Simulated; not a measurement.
zincblende AlAs (F-43m): a fit under hydrostatic pressure (both signs)

Cell and atoms relaxed with r2SCAN to each stress σ (compression positive); gaps by r2SCAN with spin-orbit coupling, rigid bands (plane waves, PAW). Unloaded cell: a = 4.0148 Å, b = 4.0148 Å, c = 4.0148 Å, α = 60.00°, β = 60.00°, γ = 60.00°.

```
σ (GPa)  ln(V/V₀) (%)  gap (eV)
-------  ------------  --------
0                   0     1.719
-2.00            2.80     1.761
5.00            -5.82     1.625
10.00          -10.55     1.539
```

### Question
Fit E_g = 1.719 eV + aσ + bσ² and ε = cσ + dσ² to the loaded rows by least squares.

### Answer
a = -0.0200 eV/GPa, b = 2.08e-04 eV/GPa²; c = -1.31 %/GPa, d = 0.0255 %/GPa².

### Question
One run was withheld, at σ = 2.00 GPa. Predict its gap and its ln(V/V₀), then set them beside the run.

### Answer
E_g = 1.719 + (-0.0200)(2.00) + (2.08e-04)(2.00)² = 1.680 eV and ε = (-1.31)(2.00) + (0.0255)(2.00)² = -2.52 %. The run gave 1.681 eV and -2.49 %, misses of 0.001 eV and 0.03 percentage points.

Gaps are resolved to about 0.01 eV; third decimals are kept for the arithmetic. Every relaxation keeps the zincblende phase (space group F-43m under this load), so a transition, a distortion that breaks the symmetry or fracture can't show.
